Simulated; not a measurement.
Starting geometry of a relaxation of a model of amorphous W16Si12N24, as a machine-learned potential (CHGNet) left it. It is a model cell: composition and starting density were chosen by hand, and all elements were melted together. Formal charges leave 72 electrons over.

```yaml
crystal:
  lattice:
    - [8.42353, 0.00000, 0.00000]
    - [0.00000, 8.42353, 0.00000]
    - [0.00000, 0.00000, 8.42353]
  atoms:
    - { symbol: W, position: [0.49926, 0.09785, 0.06130] }
    - { symbol: W, position: [0.19065, 0.13931, 0.94725] }
    - { symbol: W, position: [0.61461, 0.48452, 0.33779] }
    - { symbol: W, position: [0.43255, 0.81723, 0.50909] }
    - { symbol: W, position: [0.06475, 0.84710, 0.66583] }
    - { symbol: W, position: [0.53750, 0.19725, 0.45756] }
    - { symbol: W, position: [0.26152, 0.05090, 0.40791] }
    - { symbol: W, position: [0.25978, 0.56301, 0.54625] }
    - { symbol: W, position: [0.73049, 0.80666, 0.60271] }
    - { symbol: W, position: [0.73207, 0.30909, 0.04809] }
    - { symbol: W, position: [0.43750, 0.64423, 0.08869] }
    - { symbol: W, position: [0.38034, 0.41086, 0.86848] }
    - { symbol: W, position: [0.05419, 0.42679, 0.84642] }
    - { symbol: W, position: [0.73145, 0.58737, 0.88838] }
    - { symbol: W, position: [0.81095, 0.03779, 0.84993] }
    - { symbol: W, position: [0.44214, 0.05683, 0.74522] }
    - { symbol: Si, position: [0.92421, 0.47898, 0.50801] }
    - { symbol: Si, position: [0.91732, 0.17626, 0.49500] }
    - { symbol: Si, position: [0.57024, 0.84335, 0.90039] }
    - { symbol: Si, position: [0.54564, 0.54784, 0.65361] }
    - { symbol: Si, position: [0.63442, 0.28701, 0.76426] }
    - { symbol: Si, position: [0.15707, 0.34170, 0.26457] }
    - { symbol: Si, position: [0.07410, 0.71127, 0.29013] }
    - { symbol: Si, position: [0.71625, 0.90702, 0.24681] }
    - { symbol: Si, position: [0.23413, 0.26898, 0.64537] }
    - { symbol: Si, position: [0.11311, 0.74390, 0.97024] }
    - { symbol: Si, position: [0.33405, 0.72376, 0.79372] }
    - { symbol: Si, position: [0.97380, 0.01900, 0.16290] }
    - { symbol: N, position: [0.77783, 0.62031, 0.46132] }
    - { symbol: N, position: [0.21476, 0.71315, 0.14306] }
    - { symbol: N, position: [0.62914, 0.95873, 0.42310] }
    - { symbol: N, position: [0.96634, 0.59434, 0.97662] }
    - { symbol: N, position: [0.20364, 0.05408, 0.68466] }
    - { symbol: N, position: [0.88847, 0.01327, 0.60914] }
    - { symbol: N, position: [0.67619, 0.53999, 0.11916] }
    - { symbol: N, position: [0.55714, 0.85326, 0.12558] }
    - { symbol: N, position: [0.04160, 0.59925, 0.64782] }
    - { symbol: N, position: [0.03778, 0.16064, 0.31641] }
    - { symbol: N, position: [0.91648, 0.84252, 0.25585] }
    - { symbol: N, position: [0.29327, 0.06447, 0.16782] }
    - { symbol: N, position: [0.04613, 0.94754, 0.97944] }
    - { symbol: N, position: [0.77587, 0.07155, 0.12454] }
    - { symbol: N, position: [0.30151, 0.30510, 0.42428] }
    - { symbol: N, position: [0.55634, 0.26719, 0.22578] }
    - { symbol: N, position: [0.84460, 0.79570, 0.80396] }
    - { symbol: N, position: [0.94302, 0.23149, 0.92721] }
    - { symbol: N, position: [0.42896, 0.62146, 0.35013] }
    - { symbol: N, position: [0.77309, 0.31526, 0.45094] }
    - { symbol: N, position: [0.17742, 0.80850, 0.44633] }
    - { symbol: N, position: [0.20262, 0.36044, 0.06264] }
    - { symbol: N, position: [0.05444, 0.50828, 0.34003] }
    - { symbol: N, position: [0.01760, 0.31241, 0.61335] }
```

Computed with PBE, scalar-relativistic without spin-orbit coupling (plane waves to 420 eV, PAW). Sampling: one k-point at (1/4, 1/4, 1/4); Fermi-Dirac width 0.1 eV; no spin polarisation. One k-point is coarse where levels lie close to the Fermi energy, as here: forces can move by some tenths of an eV/Å on a denser mesh. The cell may change its volume and shape.

Cut-offs for bonds: W-W 3.04 Å, W-Si 2.74 Å, W-N 2.68 Å, Si-Si 2.60 Å, Si-N 2.12 Å, N-N 1.70 Å. Two cations that share two anions don't count as bonded, nor two that share one unless they lie closer than W-W 2.95 Å, W-Si 2.66 Å, Si-Si 2.38 Å.

**Question.** What does the relaxation do?

**Answer.** The energy falls by 82 meV/atom in 22 steps, and the largest force component goes from 1.97 to 0.018 eV/Å. The run converged. The volume changes by +0.5 %, to 600.5 Å³ (the energy change holds a step of up to some meV/atom where a fresh plane-wave basis is taken at the new cell). Stress components of up to 0.0 GPa stay. Mean coordination at one set of cut-offs (metal atoms count anions alone where O, N, F or Cl are present): W 3.94 to 3.94, Si 5.08 to 4.58, N 3.96 to 3.96.

**Question.** Which 6 atoms move most, and how (Å, apart from the cell's own change and a common shift)?

**Answer.** 
| atom | dx | dy | dz |
|---|---|---|---|
| W4 | 0.20 | 0.02 | -0.68 |
| W1 | -0.18 | -0.14 | 0.44 |
| N40 | -0.21 | 0.40 | 0.17 |
| N36 | -0.13 | -0.10 | 0.45 |
| Si21 | -0.17 | -0.38 | 0.11 |
| N46 | -0.39 | 0.18 | 0.05 |
